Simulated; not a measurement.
Band offset of Si/AlP (110) on Si by the potential line-up, from a (110) superlattice of 7 layers of Si and 7 of AlP (both in the zinc blende type), in-plane lattice that of Si strained by -1 %; the cell holds Si14Al7P7. Offsets are the edge of AlP less that of Si.

Values marked by level come from PBE (plane waves to 420 eV, PAW); HSE06 (plane waves to 420 eV, PAW). Geometries and values that name no level are of the first. Scalar-relativistic, without spin–orbit coupling; PBE gaps are too small against experiment. Its k-point mesh 6×5×1, Fermi–Dirac width 0.01 eV. HSE06 ran on meshes of its own (5×3×1, 5×4×5); its edges and gaps are taken over the mesh and over extra points off it, mostly where PBE has its edges.

```csv
quantity (eV),Si,AlP
valence edge over the bulk's mean potential (HSE06),4.506,2.448
conduction edge over the same (HSE06),5.537,4.534
```

In the superlattice the mean electrostatic potential energy in AlP lies +1.016 eV against that in Si (PBE).

Q: Work out the offsets.

A: Valence: 2.448 − (4.506) + (+1.016) = -1.04 eV. Conduction: 4.534 − (5.537) + (+1.016) = +0.01 eV.
